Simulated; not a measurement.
A thermal frame of KZnF3 (cubic perovskite), cell K8Zn8F24, begun in the crystal structure [in the run: it stayed crystalline; mean temperature 570 K (target 570 K); density 3.65 g/cm³, volume +11 % from the start crystal's], from MD with PBE at 570 K. Level of theory: PBE (plane waves, PAW).

```json
{
 "plane_wave_cutoff": "420 eV",
 "k-points": "Γ only",
 "Fermi-Dirac width": "0.049 eV",
 "spin": "not polarised; no spin-orbit coupling"
}
```

A check of the k-sampling: on the last frame of the same run a denser mesh moved the PBE forces by 0.007 eV/Å rms, the static pressure by 0.02 GPa and the free energy by 0 meV/atom.

```
CELL_PARAMETERS angstrom
      8.37561     0.00000     0.00000
      0.00000     8.37561     0.00000
      0.00000     0.00000     8.37561
ATOMIC_POSITIONS crystal
  F  0.27374 0.97290 0.22941
  F  0.05907 0.19775 0.25296
  F  0.28004 0.25711 0.00096
  K  0.03599 0.98409 0.00045
  Zn 0.29581 0.21653 0.25219
  F  0.26697 0.96759 0.78966
  F  0.03509 0.21265 0.75809
  F  0.29580 0.20221 0.50032
  K  0.00589 0.98452 0.49488
  Zn 0.28380 0.23552 0.75844
  F  0.27173 0.46928 0.25792
  F  0.03822 0.70846 0.25345
  F  0.27392 0.69625 0.00804
  K  0.01934 0.46822 0.00290
  Zn 0.26805 0.71627 0.24764
  F  0.24128 0.47108 0.73613
  F  0.01293 0.74116 0.80517
  F  0.26637 0.71234 0.52211
  K  0.01315 0.46278 0.51895
  Zn 0.26694 0.71083 0.76865
  F  0.77154 0.97182 0.28061
  F  0.54469 0.19453 0.23878
  F  0.82619 0.22086 0.99142
  K  0.52393 0.98506 0.01353
  Zn 0.81035 0.21974 0.26133
  F  0.74837 0.98844 0.72473
  F  0.51860 0.25628 0.76418
  F  0.77046 0.22975 0.49747
  K  0.52418 0.95442 0.52735
  Zn 0.78386 0.22369 0.76224
  F  0.80316 0.44816 0.23818
  F  0.52238 0.69636 0.25190
  F  0.77570 0.73291 0.01776
  K  0.53268 0.44451 0.01361
  Zn 0.76911 0.69834 0.25491
  F  0.76597 0.45442 0.74619
  F  0.54668 0.68687 0.77542
  F  0.74152 0.69349 0.49389
  K  0.51355 0.46215 0.53130
  Zn 0.77910 0.72331 0.77317
```

Task: Give the forces on all atoms (eV/Å), the static pressure (no kinetic part), the Kohn-Sham gap at the supercell's Γ point.

Result: 
```csv
atom,Fx Fy Fz
F1,0.317 -0.662 0.101
F2,-1.097 0.247 0.194
F3,0.082 -0.332 0.117
K4,0.059 -0.074 0.244
Zn5,0.256 0.289 0.128
F6,0.537 -0.209 -0.334
F7,0.088 0.014 -0.490
F8,-0.013 0.078 0.356
K9,0.337 -0.216 0.159
Zn10,-0.626 -0.799 -0.148
F11,0.182 -0.342 0.241
F12,-1.069 0.159 0.216
F13,0.170 0.039 -0.557
K14,0.377 0.051 0.108
Zn15,0.835 -0.144 0.408
F16,0.126 0.335 0.134
F17,-0.321 -0.302 -0.783
F18,0.061 0.363 0.200
K19,0.132 0.107 -0.292
Zn20,0.104 0.560 -0.195
F21,0.396 -0.107 -0.310
F22,-0.349 0.542 -0.087
F23,-0.605 -0.226 0.875
K24,0.044 -0.339 -0.011
Zn25,-0.748 -1.117 -0.175
F26,0.331 -0.508 0.534
F27,0.201 -0.578 0.098
F28,0.349 0.078 0.323
K29,-0.205 0.046 -0.492
Zn30,-0.102 -0.298 -0.770
F31,-0.119 0.819 -0.040
F32,-0.166 0.150 -0.074
F33,-0.067 -0.065 0.142
K34,0.011 0.442 0.184
Zn35,-0.028 0.607 0.296
F36,0.618 0.802 0.233
F37,-0.427 0.458 -0.064
F38,0.688 0.138 0.239
K39,0.081 0.190 -0.416
Zn40,-0.441 -0.191 -0.291
```
* **static pressure (no kinetic part)**: -1.12 GPa
* **Kohn-Sham gap at the supercell's Γ point**: 3.38 eV
